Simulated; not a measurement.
**The (30-32) surface of hcp Ru in its 1x1 cell, outermost plane spacing 0.74 Å in the ideal cut**

Calculation: PBE (plane waves to 420 eV, PAW).

Model: 30-atom slab, 10.3 Å thick at the start (thin: gaps and levels are the slab's own), 14x3x1 mesh, Fermi-Dirac 0.1 eV, dipole correction, all atoms relaxed; held to the start's symmetry, so lower structures may exist; no spin, no spin-orbit, no U.

The surface energy (mean of both faces) is 3.01 J/m² and the surface energy before relaxation comes out as 3.11 J/m². The work function of the top face comes out as 4.87 eV, the energy released by relaxation is 0.49 eV and the cost is roughly 40 core-minutes.
